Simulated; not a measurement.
## VN (Fm-3m): band-structure transport figures

Consider the following.

```yaml
crystal:
  lattice:
    - [0.00000, 2.05834, 2.05834]
    - [2.05834, 0.00000, 2.05834]
    - [2.05834, 2.05834, 0.00000]
  atoms:
    - { symbol: V, position: [0.50000, 0.50000, 0.50000] }
    - { symbol: N, position: [0.00000, 0.00000, 0.00000] }
```

Computed with PBE, rigid bands (plane waves, PAW, scalar-relativistic). Condition of this run: functional PBE, cell relaxed with it. How the cell was made: cell and atoms relaxed with PBE.

- density of states at the Fermi level: 1.70 states/(eV·cell), both spins
- bare Sommerfeld coefficient: 2.00 mJ/(mol of atoms·K²)
- Drude plasma energy: 7.7 eV
- root-mean-square Fermi velocity: 4.8e5 m/s
- resistivity times τ: 8.2 ×10⁻²² Ω·m·s

A metal at this level (no band gap); rigid bands, thermally averaged at 300 K, both spins. Spin-orbit coupling is left out. τ is one relaxation time for all states.

Treated as nonmagnetic (a ferromagnetic start lost its moment, other orders weren't tried): VN (Fm-3m).
